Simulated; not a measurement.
Start from SiS$_{2}$ in the 2H-MoS2 type structure (space group P6_3/mmc, No. 194; a = 3.2097 Å, c = 11.7677 Å; a hypothetical phase, not in the database extracts checked; layered, stacked along the Cartesian z axis).

All numbers come from PBE-D3(BJ) (plane waves to 420 eV, PAW, no spin-orbit coupling), earlier PAW set.

One change was made to it. Results:

The shortest interatomic distance rises by 0.4398 Å to 2.796 Å; the c/a ratio decreases by 0.8416 to 2.825.

Q: Which of these changes matches the shifts?
(A) Si → H
(B) Si → Pb
(C) Si → Pt

A: B, Si → Pb. For comparison, the shortest interatomic distance in the other runs: Si → Pt gives 2.442 Å; Si → H gives 2.069 Å.

Stability against distortions was not tested. As relaxed here, PbS2, PtS2 and HS2 are hypothetical phases, not in the database extracts checked. All final runs are without spin polarisation. PbS2, PtS2 and HS2 changed shape or symmetry markedly on relaxing and may have left the parent's structure type. PtS2 has a high density of states at the Fermi level and may be magnetic at this level. The program warned that a D3 coordination switch lies within reach, so dispersion energies are less smooth here.

The program is an electronic-structure code.
